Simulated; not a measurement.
**A computed series for hypothetical zinc blende SnSe: response to strain**

Base system: SnSe in the zinc blende structure (space group F-43m, No. 216; a = 6.7786 Å; a hypothetical phase, not in the database extracts checked). Axes: x, y, z lie along the cube axes.

Strains are applied to the cell and any free atomic positions relax; under stress the whole cell relaxes.

Computed with Kohn–Sham DFT with the PBE functional, run with PAW and 420 eV plane waves, no spin-orbit coupling.

Notes on the quantities. energy relative to the base: free energy F; pressure: mean of the normal stresses, compression positive.

```csv
variant,energy relative to the base,volume per atom,band gap,pressure
base,0 meV/atom,38.93 Å³,0.05 eV,0.00 GPa
isotropic strain +5.24 %,+79 meV/atom,45.38 Å³,0.46 eV,-3.47 GPa
uniaxial strain ε_xx = +0.45 %,+0.1 meV/atom,39.11 Å³,0.06 eV,-0.14 GPa
uniaxial strain ε_yy = −1.41 %,+0.7 meV/atom,38.39 Å³,zero,0.4 GPa
tensor shear ε_yz = +1.30 %,-0.8 meV/atom,38.93 Å³,0.05 eV,-0.02 GPa
"uniaxial stress, 0.5 GPa tension along x",+7.2 meV/atom,36.93 Å³,zero,–
```

Beyond what the load breaks, stability against distortions was not tested. The final runs are not spin-polarised. Under tensor shear ε_yz = +1.30 % the cell ends below the base's energy or with stress of the wrong sign: the atoms slid into a distortion or the cell is elastically unstable, so the base is not a stable minimum at this level. Under 0.5 GPa tension along x the cell does not respond elastically but runs off to a strongly distorted, denser tetragonal structure: half the cube edge goes from 3.39 Å to 3.87 Å along x and to 3.09 Å along y and z. That row therefore describes another structure, not slightly stretched zinc blende. The zero or small gap of SnSe can change with the level of theory.
